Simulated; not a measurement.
Consider a periodic stack without vacuum, rock-salt TiN (1 1 0) on zinc-blende InP (1 1 0) (film strained to the substrate, faces as cut): substrate slab In8P8, film N12Ti12, surface cells [[0, -1], [1, -1]] and [[1, 0], [1, 2]], film strained by -0.8 and -0.8 %, faces InP/InP and NTi/NTi as cut (like faces can put a slab off its formula). Its start:

```yaml
crystal:
  lattice:
    - [4.21436, 0.00000, -0.01876]
    - [4.21436, 5.96000, 0.01845]
    - [0.22818, 1.16739, 26.56914]
  atoms:
    - { symbol: In, position: [0.89766, 0.95860, 0.11970] }
    - { symbol: In, position: [0.97499, 0.44959, 0.04179] }
    - { symbol: In, position: [0.85204, 0.94128, 0.27510] }
    - { symbol: In, position: [0.85024, 0.45568, 0.19684] }
    - { symbol: In, position: [0.91719, 0.89083, 0.43293] }
    - { symbol: In, position: [0.87542, 0.41915, 0.35471] }
    - { symbol: In, position: [0.11912, 0.81662, 0.58861] }
    - { symbol: In, position: [0.00018, 0.35702, 0.51111] }
    - { symbol: P, position: [0.72267, 0.19727, 0.03473] }
    - { symbol: P, position: [0.64792, 0.70776, 0.11502] }
    - { symbol: P, position: [0.60197, 0.20514, 0.19530] }
    - { symbol: P, position: [0.60483, 0.68888, 0.27561] }
    - { symbol: P, position: [0.62743, 0.16719, 0.35537] }
    - { symbol: P, position: [0.66922, 0.63968, 0.43563] }
    - { symbol: P, position: [0.75402, 0.10395, 0.51523] }
    - { symbol: P, position: [0.87241, 0.55778, 0.59667] }
    - { symbol: N, position: [0.13666, 0.79920, 0.67614] }
    - { symbol: N, position: [0.64322, 0.29403, 0.67793] }
    - { symbol: N, position: [0.90167, 0.53356, 0.72823] }
    - { symbol: N, position: [0.40172, 0.03360, 0.72784] }
    - { symbol: N, position: [0.66467, 0.26988, 0.78788] }
    - { symbol: N, position: [0.16446, 0.77021, 0.78774] }
    - { symbol: N, position: [0.42565, 0.00783, 0.84278] }
    - { symbol: N, position: [0.92637, 0.50712, 0.84283] }
    - { symbol: N, position: [0.18906, 0.74284, 0.90265] }
    - { symbol: N, position: [0.68836, 0.24363, 0.90245] }
    - { symbol: N, position: [0.94515, 0.48491, 0.95479] }
    - { symbol: N, position: [0.44833, 0.98157, 0.95250] }
    - { symbol: Ti, position: [0.40299, 0.53225, 0.72881] }
    - { symbol: Ti, position: [0.89832, 0.03679, 0.72863] }
    - { symbol: Ti, position: [0.64272, 0.79300, 0.67667] }
    - { symbol: Ti, position: [0.13272, 0.30178, 0.67505] }
    - { symbol: Ti, position: [0.92709, 0.00640, 0.84376] }
    - { symbol: Ti, position: [0.42567, 0.50782, 0.84355] }
    - { symbol: Ti, position: [0.16499, 0.26959, 0.78680] }
    - { symbol: Ti, position: [0.66409, 0.77055, 0.78711] }
    - { symbol: Ti, position: [0.45050, 0.47972, 0.95386] }
    - { symbol: Ti, position: [0.94405, 0.98659, 0.95537] }
    - { symbol: Ti, position: [0.68581, 0.74622, 0.90210] }
    - { symbol: Ti, position: [0.18940, 0.24259, 0.90180] }
```

The start was prepared with a machine-learned potential, and the result is one local minimum, with the in-plane cell held and forces under 0.04 eV/Å; the film can end far from its bulk form.

The numbers are results of PBE (plane waves to 420 eV, PAW), not measurements. Spin–orbit coupling is left out; the runs are not spin-polarised; PBE gaps are too small against experiment. Its k-point mesh 8×5×1, Fermi–Dirac width 0.05 eV.

Task: Predict the relaxed interface.

Result: 
- period = 26.55 Å
- gaps between the outermost planes at the two interfaces = 2.10 and 2.10 Å
- In–Ti contacts across the interfaces within 1.22 times the sum of covalent radii = 4, mean 3.18 Å
- P–Ti contacts across the interfaces within 1.22 times the sum of covalent radii = 4, mean 2.64 Å
- In–N contacts across the interfaces within 1.22 times the sum of covalent radii = 2, mean 2.27 Å
- estimate of the barrier = withheld, since the Fermi level falls at or inside a band of the host, which a slab this thin can't settle
